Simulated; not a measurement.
A relaxation of cell and atoms of Cr2O3 (R-3c, 10 atoms in the cell) with the program.

Level of theory: PBEsol+U, PAW files made with PBE (plane waves).

```
Cr2O3
1.0
    2.50237     1.44474     4.50549
   -2.50237     1.44474     4.50549
    0.00000    -2.88949     4.50549
Cr O
4 6
Direct
  0.34985   0.34985   0.34985
  0.65015   0.65015   0.65015
  0.15015   0.15015   0.15015
  0.84985   0.84985   0.84985
  0.55170   0.25000   0.94830
  0.44831   0.75000   0.05169
  0.94830   0.55170   0.25000
  0.05169   0.44831   0.75000
  0.25000   0.94830   0.55170
  0.75000   0.05169   0.44831
```
Moments meant for the start (each program seeds them in its own way; μB, in the order of the atoms Cr Cr Cr Cr O O O O O O): 3.0 3.0 3.0 3.0 0.0 0.0 0.0 0.0 0.0 0.0.

Reference input (self-consistent single point, DFT, PBEsol+U, plane waves, PAW files made with PBE): kpoints.mp_grid.grid = 6 6 6; hamiltonian.xc = pbesol; hamiltonian.pseudopotentials = {kind: paw} (the program's default PAW files); hamiltonian.hubbard.sites = [{species: Cr, l: d, u_eff: 3.7}] eV; hamiltonian.hubbard.projectors = ortho-atomic; magnetization.spin_polarized = true; scf.occupations.method = cold; scf.occupations.width = 0.0147 Ry. This run's input differs from it in these lines:

```diff
@@ -29,2 +29,4 @@
   occupations: { method: cold, width: 0.0147 Ry }
+relax:
+  cell: {}
 output:
```

Output, abridged:

```
   [... SCF lines of the steps left out ...]
relax step   1: F+E_penalty+E_count = -16757.53435414 eV  Δ(F+E_penalty+E_count) = +0.000e0 eV  max|allowed force component| = 1.348e-1 eV/Å  Δτ_max = 0.0000 Å  P = +0.586 GPa  Ω = 97.732 Å³  (25 SCF iters, dr2 threshold 1.00e-7 eV, accepted)
relax step   2: F+E_penalty+E_count = -16757.53687104 eV  Δ(F+E_penalty+E_count) = -2.517e-3 eV  max|allowed force component| = 8.137e-2 eV/Å  Δτ_max = 0.0056 Å  P = +0.245 GPa  Ω = 97.895 Å³  energy of the carried Pulay correction = -5.386e-4 eV  [...]
   [... lines left out ...]
relax step   6: F+E_penalty+E_count = -16757.53869035 eV  Δ(F+E_penalty+E_count) = +7.391e-5 eV  max|allowed force component| = 7.278e-4 eV/Å  Δτ_max = 0.0002 Å  P = -0.005 GPa  Ω = 98.051 Å³  energy of the carried Pulay correction = -7.934e-5 eV  [...]
relax step   7: F+E_penalty+E_count = -16757.53874601 eV  Δ(F+E_penalty+E_count) = -5.566e-5 eV  max|allowed force component| = 6.901e-4 eV/Å  Δτ_max = 0.0000 Å  P = -0.004 GPa  Ω = 98.051 Å³  stress off target by 4.56e-3 GPa  SCF on the basis [...]
basis re-selected at this cell: Δ(F+E_penalty+E_count) = -5.566e-5 eV, ΔP = +0.001 GPa vs the last step
the relaxation is at rest under the 12 symmetry operations that the run kept from its start: a minimum is not shown …
Stability not checked (fill_not_monotonic)
Magnetization: 12.0000 μB (52.0000 up, 40.0000 down)
   [... lines left out ...]
Absolute magnetization: 12.9647 μB (∫|ρ↑−ρ↓|, with the PAW one-centre terms)
Free energy (F): -16757.538746 eV
Fermi energy:    12.503700 eV
  cell:  # Å, volume = 98.0512 Å³
Crystal: 10 atoms, lattice volume = 98.051 Å³
preconditioner: auto → Resta (q_TF=auto, 2.699 Å⁻¹)
spin=Collinear: Resta preconditioning applied to the charge; magnetization (m = ρ↑ − ρ↓) channel mixes plain (no charge-response kernel on spin).
spin-set hold released at iteration 10 (site moments contracting)
Absolute magnetization: 12.9647 μB (∫|ρ↑−ρ↓|, with the PAW one-centre terms)
Free energy (F): -16757.538746 eV
   [... lines left out ...]
    - { symbol: O, position: [0.9501020270897369, 0.5498979729102633, 0.25000000000000017] }
    - { symbol: O, position: [0.04989797291026332, 0.450102027089737, 0.7500000000000001] }
    - { symbol: O, position: [0.2500000000000001, 0.950102027089737, 0.5498979729102633] }
    - { symbol: O, position: [0.7500000000000002, 0.04989797291026338, 0.4501020270897368] }
```

The run converged. 

Summary of the result:
```
Item                                                                                                                    Result
------------------------------------------------  ----------------------------------------------------------------------------
Free energy E − TS (on the zero of these files)                                                                 -16757.5387 eV
Top of the valence band (on the code's own zero)                                                                      11.19 eV
Gap on the k-point mesh                                                                                                2.34 eV
Pressure                                                                                                              0.00 GPa
Size of the cell's spin moment                                                                                        12.00 μB
Hubbard energy                                                                                                        7.961 eV
Final cell                                        a = 5.3525 Å, b = 5.3525 Å, c = 5.3525 Å, α = 55.87°, β = 55.87°, γ = 55.87°
Final volume per atom                                                                                                  9.81 Å³
SCF calculations                                                                                                             8
```

The starting cell comes from a database of computed structures (which also holds hypothetical and non-ambient phases and stackings), without a prior relaxation at this level. Its lattice was rescaled by a random factor within 2.5 % of one. The run is ferromagnetic, with all Cr moments parallel as in the typed start, whereas the ground state of Cr2O3 is antiferromagnetic: the energy, gap and cell here belong to the ferromagnetic state. With U or open f shells several self-consistent states can exist. The relaxation keeps the symmetry of its start, so its end need not be a minimum. The program's pressure includes its estimate of the finite-basis (Pulay) stress. Without the estimate this run gives -0.53 GPa.

These are the values that this program gave, and no reference: magnets with a U can end in a higher state.

Cost on one core of a shared machine: roughly 2 min.

Keys are those of the program.
